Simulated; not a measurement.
This concerns the strain energy of GaAs, cell A over cell B. The value is E(A) − E(B), in meV per atom.

A: GaAs (wurtzite, P6₃mc), 4 atoms in the cell, strained: lattice held at the given values; this is a cell whose start was taken from, or built on, an entry of a structure database, and that this text hasn't matched to a measured one, k-point mesh 8×8×5 on the run's own vectors.
```xyz
4
Lattice="4.1533 0.0000 0.0000 -2.0767 3.5969 0.0000 0.0000 0.0000 6.4544" Properties=species:S:1:pos:R:3 pbc="T T T"
Ga     0.0000     2.3979     6.4278
Ga     2.0767     1.1990     3.2006
As     0.0000     2.3979     2.4405
As     2.0767     1.1990     5.6677
```

B: GaAs (wurtzite, P6₃mc), 4 atoms in the cell, strained: lattice held at the given values; this is a cell whose start was taken from, or built on, an entry of a structure database, and that this text hasn't matched to a measured one, k-point mesh 9×9×5 on the run's own vectors.
```
GaAs
1.0
    3.99359     0.00000     0.00000
   -1.99679     3.45855     0.00000
    0.00000     0.00000     6.58611
Ga As
2 2
Cartesian
  0.00000   2.30570   6.58655
  1.99679   1.15285   3.29350
  0.00000   2.30570   2.46276
  1.99679   1.15285   5.75582
```

All numbers come from an electronic-structure code, plane waves with PAW, the program's default PAW set, cutoff 420 eV, 500 eV for r2SCAN. The structures are at rest with PBE, within the held lattices; other levels are single points on them. HSE06 runs on coarser k-point meshes, mended by the PBE difference between the two meshes. Neutral cells; Fermi-Dirac smearing of at most 0.05 eV in the solids, energies taken to zero width. The lattices are those relaxed with PBE or held as stated, so at other levels the solids can be strained, which adds to the spread. A dispersion term (D3(BJ), or D4 for r2SCAN) was computed beside these levels and is taken off wherever the name lacks it. The PAW files were made for PBE and serve at the other functionals too. Space groups of crystals are read within 0.01 Å. No zero-point or thermal terms. The state moves with the level: A is free of partly filled levels with HSE06 but metallic or partly filled with PBE.

Task: What value does r2SCAN give?

Result: 38 meV/atom for A less B, so GaAs (wurtzite, P6₃mc) (B) lies lower.

Task: What do the other levels give, and how wide is the spread?

Result: 
```json
[
 {"Level": "PBE", "value (meV/atom)": "13", "less r2SCAN": "-25"},
 {"Level": "HSE06", "value (meV/atom)": "33", "less r2SCAN": "-5"}
]
```

The levels shown span 25 meV/atom, from PBE (13) to r2SCAN (38).
